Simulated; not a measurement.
## Point defect Li interstitial in metastable zinc-blende GaN

The numbers are results of PBE, PAW (plane waves to 420 eV), not measurements. Cell: 64 sites, 2×2×2; final energies on a 2×2×2 shifted mesh. Site at the start: void with 4Ga nearest. Charged cells carry a point-charge image correction with potential alignment at far atoms. Dielectric constants: PBE linear response of the host. Host gap at this level: 1.54 eV. These values are not converged in cell size to better than tenths of an eV. PBE underestimates the host's gap, which shifts levels and can delocalise carriers. Spin–orbit coupling is left out. Each state is the lowest found from its start.

Formation energies E_f are given with the Fermi level at the valence-band maximum. Chemical conditions: Ga-rich (Δμ(Li) = -0.65 eV, bounded by LiGa (Fd-3m); only phases computed here count, gases as isolated molecules at 0 K); N-rich (Δμ(Li) = -0.018 eV, bounded by Li2Ga (Cmcm); only phases computed here count, gases as isolated molecules at 0 K). Reference phases: Li: bcc Li. Li3N isn't among the phases counted. It would hold Δμ(Li) clearly lower under N-rich conditions, so the N-rich E_f is too low and its gap to the Ga-rich value isn't a physical trend.

The name describes the start; the neighbours show where the added atom ended.

```
charge         moment (μB)  largest move off a lattice site (Å)                                               neighbours of the added atom at the end (Å)  image correction with alignment (eV)  E_f, Ga-rich (eV)  E_f, N-rich (eV)
------  ------------------  -----------------------------------  ----------------------------------------------------------------------------------------  ------------------------------------  -----------------  ----------------
+1      not spin-polarised                                 0.18  Ga 2.15, Ga 2.15, Ga 2.15, Ga 2.15, N 2.23, N 2.23, N 2.23, N 2.23 (the shell may go on)                                  0.26               0.99              0.35
0*              fractional                                 0.19  Ga 2.15, Ga 2.15, Ga 2.16, Ga 2.16, N 2.23, N 2.23, N 2.23, N 2.23 (the shell may go on)                                     –                  –                 –
```

* At this level the carrier isn't localised at the defect: at charge 0 electrons occupy the conduction band. Such a state is shallow or no state of the defect, and this cell gives it no level.

Not the lowest form: the same atoms on another site or from another start ended lower, by 1.29 eV at charge +1. The formation energies above are those of this configuration alone.

Flagged in the runs: a doubtful potential alignment.
